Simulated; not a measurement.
Base system: KF in the rock salt structure (space group Fm-3m, No. 225; a = 5.421 Å). Axes: x, y, z lie along the cube axes.

All numbers come from DFT with PBE, PAW potentials and a 420 eV plane-wave cutoff, without spin-orbit coupling.

Modification: an isotropic linear strain of −0.50 %, atoms relaxed at fixed cell.

### Question
Predict the stress tensor and what it implies for the stiffness.

### Answer
Stress of the strained cell less that of the base (GPa, compression positive):
```
   0.45    0.00    0.00
   0.00    0.45    0.00
   0.00    0.00    0.45
```

Then B = −ΔP/(ΔV/V₀) with ΔV/V₀ = -0.0149 gives secant stiffness values (nonlinear terms included at this strain): B ≈ 30 GPa.

Whether these cells are dynamically stable was not tested.
